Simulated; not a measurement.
MgSe (P6₃mc, No. 186, 4 atoms in the cell; start mp-1018040; a measured phase of this formula has another space group) was calculated with PBEsol (plane waves, PAW).

Settings: plane-wave cutoff 520 eV, 12×12×6 k mesh (along the axes of the cell as run), scalar-relativistic PAW data made under PBE.

Cell (relaxed at this level):

MgSe is taken in the hexagonal space group P6₃mc (No. 186), the wurtzite structure, Pearson symbol hP4. Conventional cell: a = 4.220 Å, b = 4.220 Å, c = 6.783 Å, α = 90.00°, β = 90.00°, γ = 120.00°. Mg on 2b sees 4 Se at 2.569–2.576 Å (tetrahedral). Se on 2b has 4 Mg at 2.569–2.576 Å (tetrahedral). (Neighbours: up to the widest gap in distance over summed covalent radii, below 1.35, at either atom; cation-cation and far metal-metal contacts left out.)

**Question.** What does this level give for the Voigt–Reuss–Hill bulk modulus, Voigt–Reuss–Hill shear modulus (Hill average), Young modulus and Poisson ratio?

**Answer.** 
- Voigt–Reuss–Hill bulk modulus: 47.5 GPa
- Voigt–Reuss–Hill shear modulus (Hill average): 14.5 GPa
- Young modulus: 39.4 GPa
- Poisson ratio: 0.362

Note: the relaxation could not lower the start's symmetry, so the cell can be a saddle point above a distorted one.

Elastic constants are with the ions relaxed.

Cost on a shared machine: roughly 40 core-minutes.

A start named mp-… is a Materials Project structure, which need not be a measured phase.
